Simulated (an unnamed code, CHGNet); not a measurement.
For P (model structure, started from the lonsdaleite type, P6₃/mmc, No. 194, 4 atoms in the cell), the machine-learned potential CHGNet 0.3.0 (trained on PBE and PBE+U data) gives:

```
Property              Result
-------------------  -------
lattice parameter a  3.657 Å
c axis length        6.084 Å
```

Q: What does r²SCAN (unnamed code, plane waves, PAW) give for the same quantities?

A: 
- lattice constant a: 3.272 Å (decreases by 11 %)
- lattice parameter c: 11.466 Å (goes up by 88 %)

Changes are worked out from the printed values.

Unless a cell is named, each level is at its own relaxed cell (CHGNet 0.3.0 17.61, r²SCAN 26.57 Å³/atom).

Caveats: the two levels end in different structures of the same space group. CHGNet 0.3.0 keeps the four-coordinated lonsdaleite network, while under r²SCAN the crystal has come apart along c into buckled layers of three-coordinated atoms. No dispersion correction was added, so the r²SCAN layer spacing, and with it c, is uncertain. The unnamed code's density-functional and Hartree–Fock values are scalar-relativistic unless marked +SOC, with PAW data made under PBE.

A model structure was made by putting elements into a prototype or built by hand; it is no filed structure, need not be a known phase, and can be a saddle point held by its symmetry.
